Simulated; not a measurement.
## AlN: Sb on a N site

Start from a 24-atom supercell of AlN in the wurtzite structure (space group P6_3mc, No. 186; a = 3.130 Å, c = 5.018 Å) at its relaxed geometry.

Modification: a neutral Sb on a N site, atoms relaxed at fixed cell, starting from a slightly rattled geometry.

Method: PBE, PAW, 420 eV (without spin-orbit coupling). Settings: 4×4×5 k-points, 0.01 eV Fermi–Dirac smearing.

```json
{
  "pressure": "19.1 GPa (base 0.0 GPa)",
  "gap_of_the_supercell": "1.29 eV (base 4.03 eV)",
  "shift_of_the_substituted_atom_off_its_lattice_site": "0.28 Å"
}
```

In so small a cell the defect repeats every few ångströms: this is an ordered compound, not a dilute defect. Spin-orbit coupling, missing from the scalar runs, can matter with Sb. Seeded moments were not kept for Sb on a N site. The defect cell is spin-polarised and ends with 0.0 μB.
